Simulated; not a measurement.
Consider CsPbCl3 in the cubic perovskite structure (space group Pm-3m, No. 221; a = 5.736 Å). Axes: x, y, z lie along the cube axes.

One thing is altered: compressive biaxial strain of 0.56 % in the plane normal to [001], as in epitaxy on a mismatched substrate; the out-of-plane cell vector and the atoms relax.

Levels (PAW, earlier PAW set): PBE (420 eV, no spin-orbit coupling); r2SCAN (500 eV, scalar-relativistic without spin-orbit coupling); HSE06 (420 eV, spin-orbit coupling left out); PBE+SOC (420 eV, noncollinear with spin-orbit coupling).

At the geometry relaxed with PBE, these levels gave the following band gaps, in shuffled order: (a) 2.53 eV, (b) 0.95 eV, (c) 2.86 eV, (d) 2.15 eV.

Match each gap to its level.

(a) r2SCAN; (b) PBE+SOC; (c) HSE06; (d) PBE.

Single points use the geometry relaxed with PBE. HSE06 was sampled on its mesh, a few special points and the semilocal edge points, so its gap is an upper bound. The spin-orbit shifts are approximate. With Pb present, leaving out spin-orbit coupling can change the band edges. No phonon test of stability was made. Many cubic perovskites are stable only at high temperature; tilts and polar distortions were not tested. This is not the structure that CsPbCl3 has at room temperature and ambient pressure.
